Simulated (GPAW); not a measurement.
GPAW on ErAl2Ge2 (P-3m1, 5 atoms in the cell)

A self-consistent loop that failed, and attempts to fix it. Method: DFT LDA (Perdew-Wang 92), plane waves, GPAW PAW datasets LDA (gpaw-data 1.0.1).

Input as run:

```python
from ase import Atoms
from ase.units import GPa
from gpaw import GPAW, PW, FermiDirac

atoms = Atoms(['Er', 'Al', 'Al', 'Ge', 'Ge'],
              cell=[[4.222240, 0.000000, 0.000000],
                    [-2.111120, 3.656567, 0.000000],
                    [0.000000, 0.000000, 6.566080]],
              positions=[[0.000000, 0.000000, 0.000000],
                         [2.111122, 1.218854, 2.324918],
                         [-0.000002, 2.437713, 4.241162],
                         [2.111122, 1.218854, 4.880830],
                         [-0.000002, 2.437713, 1.685250]],
              pbc=True)

atoms.set_initial_magnetic_moments([3.0, 0.0, 0.0, 0.0, 0.0])

calc = GPAW(spinpol=True,
            mode=PW(800),
            xc='LDA',
            kpts=(5, 5, 3),
            occupations=FermiDirac(0.1),
            nbands=-11,
            convergence={'forces': 0.001},
            symmetry={'symmorphic': False, 'tolerance': 0.0005},
            maxiter=120,
            txt='-')

atoms.calc = calc

energy = atoms.get_potential_energy()
print('Energy (eV):', round(energy, 6))
forces = atoms.get_forces()
print('Forces (eV/Ang):')
print(forces.round(5))
stress = atoms.get_stress()
print('Stress (GPa, Voigt):', (stress / GPa).round(4))
```

Output (repeated stretches shortened):

```
     iter     time        total  log10-change:         magmom
                         energy   eigst   dens  force
iter:   1 --:--:--   -40.853642                          +2.8367
iter:   2 --:--:--   -29.539233   -1.12  -1.02           +0.9747
iter:   3 --:--:--   -53.546096   -0.10  -1.08           +0.0817
iter:   4 --:--:--   -24.762674   -0.11  -0.52           +0.0543
iter:   5 --:--:--   -24.240444   -1.72  -1.18           +0.0483
   [... 6 lines left out ...]
iter:  12 --:--:--   -23.437162   -3.05  -1.65           +0.0177
iter:  13 --:--:--   -23.369146   -2.05  -1.74           +0.0483
iter:  14 --:--:--   -23.284840   -3.21  -1.93           -0.0176
iter:  15 --:--:--   -23.286312   -4.44  -2.37           +0.0078
   [... lines left out ...]
iter: 119 --:--:--   -24.042403   -4.55  -2.30           -2.4709
iter: 120 --:--:--   -23.994936   -3.32  -2.38           -2.4385

Did not converge!

Here are some tips:

1) Make sure the geometry and spin-state is physically sound.
2) Use less aggressive density mixing.
3) Solve the eigenvalue problem more accurately at each scf-step.
4) Use a smoother distribution function for the occupation numbers.
5) Try adding more empty states.
6) Use enough k-points.
7) Don't let your structure optimization algorithm take too large steps.
8) Solve the Poisson equation more accurately.
9) Better initial guess for the wave functions.

See details here:

    https://gpaw.readthedocs.io/documentation/convergence.html
Traceback (most recent call last):
   [... frames left out ...]
gpaw.KohnShamConvergenceError: Did not converge!  See text output for help.
```

Task: Which changes of the SCF settings fix it?

Result: One answer among several that fit: Convergence came with either of two changes: mixer.beta: default → 0.05 together with mixer.nmaxold: default → 12, or occupations.width: 0.1 eV → 0.2 eV alone. Both cure only the loop, not the magnetic state: they end without a net moment, although Er has an open 4f shell and was started with 3 μB. For a physical result, a state with a moment on Er still has to be converged.

```json
[
 {"change": "mixer.beta: default → 0.05; mixer.nmaxold: default → 12", "ending": "converged", "iterations": "94", "energy (eV/atom)": "-4.7215", "net moment (μB/atom)": "0.01"},
 {"change": "mixer.beta: default → 0.01", "ending": "not converged", "iterations": "120", "energy (eV/atom)": "–", "net moment (μB/atom)": "–"},
 {"change": "eigensolver: default → rmm-diis", "ending": "not converged", "iterations": "120", "energy (eV/atom)": "–", "net moment (μB/atom)": "–"},
 {"change": "mixer.beta: default → 0.4", "ending": "not converged", "iterations": "120", "energy (eV/atom)": "–", "net moment (μB/atom)": "–"},
 {"change": "occupations.width: 0.1 eV → 0.2 eV", "ending": "converged", "iterations": "31", "energy (eV/atom)": "-4.8404", "net moment (μB/atom)": "0.00"}
]
```

The energies are free energies that include the smearing's entropy term, so those at different widths don't rank the states. The starting cell comes from a database of computed structures (which also holds hypothetical and non-ambient phases and stackings), without a prior relaxation at this level.
